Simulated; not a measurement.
A structure of CaF2-ML on CaF2-ML (facing F atop F, which symmetry holds and which is mostly a maximum against sliding; CaF2-ML a predicted or substrate-bound sheet, here free) off equilibrium:

```
CELL_PARAMETERS angstrom
      3.59184     0.00000     0.00000
     -1.79592     3.11062     0.00000
      0.00000     0.00000    25.10000
ATOMIC_POSITIONS crystal
  F  0.66667 0.33333 0.35857
  Ca 0.00000 0.00000 0.39641
  F  0.33333 0.66667 0.43426
  F  0.33333 0.66667 0.56574
  Ca 0.66667 0.33333 0.60359
  F  0.00000 0.00000 0.64143
```

Computed with PBE+D3(BJ) (plane waves to 420 eV, PAW). No spin–orbit coupling. Its k-point mesh 9×9×1, Fermi–Dirac width 0.01 eV. A dipole correction is on.

**Question.** What forces act on the atoms (eV/Å, in the order given)?

**Answer.** 
```csv
atom,Fx,Fy,Fz
F1,0.000,0.000,-0.075
Ca2,0.000,0.000,0.032
F3,0.000,0.000,0.065
F4,0.000,0.000,-0.065
Ca5,0.000,0.000,-0.032
F6,0.000,0.000,0.075
```
